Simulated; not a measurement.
By PBEsol, the system below comes out a metal.

Consider the following.

```
Cu
1.0
    2.52963     0.00000     0.00000
    0.00000     2.52963     0.00000
    1.26481    -1.26481     1.78872
Cu
1
Direct
  0.00000   0.00000   0.00000
```

Space group of this cell: Fm-3m, fcc (Cu type). The cell is taken as given; by PBEsol its mean pressure is -1.9 GPa.

All values below come from PBEsol (plane waves, PAW).

Varied: the period of the mesh across the current. Costs are rough processor-time ratios of whole runs on one shared host; the tightest setting serves as the reference and is not exact either. The current runs along the normal of (001).

```csv
setting,rough cost against the tightest,ballistic conductance per area (both spins) (× 10¹⁵ S/m²)
10×10,about 1/6,1.01
16×16,about 1/6,1.11
26×26,about 1/4,1.12
44×44,about 1/2,1.11
80×80,1,1.11
```

Which is the loosest setting from which on the ballistic conductance per area (both spins) stays within 0.033 × 10¹⁵ S/m² of the tightest one?

16×16; its cost against the tightest setting's is about 1/6. The loosest setting misses by 0.10 × 10¹⁵ S/m².
